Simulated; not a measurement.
We consider CeSi2 (I4₁/amd, No. 141), described by r²SCAN-D4 (PAW).

Numerical settings: plane-wave cutoff 500 eV, 14×14×14 k mesh, Fermi–Dirac smearing 0.05 eV, spin-polarised start, scalar-relativistic PAW data made under PBE.

Computed at the level's own relaxed cell.

Task: Give the computed volume per atom, lattice parameter a and c axis length.

Result: 
- volume per atom = 20.10 Å³/atom
- lattice parameter a = 4.144 Å
- c axis length = 14.045 Å

Note: the run is ferromagnetic, with about 0.8 μB on each Ce; this order was assumed, not searched for or taken from measurement; the 4f shell is treated without U or exact exchange, so its levels and filling can be wrong.

Spin–orbit coupling is not included.

The computed numbers hold no vibrational or temperature effects.

Computing time: around 2.9 core-hours (rough).
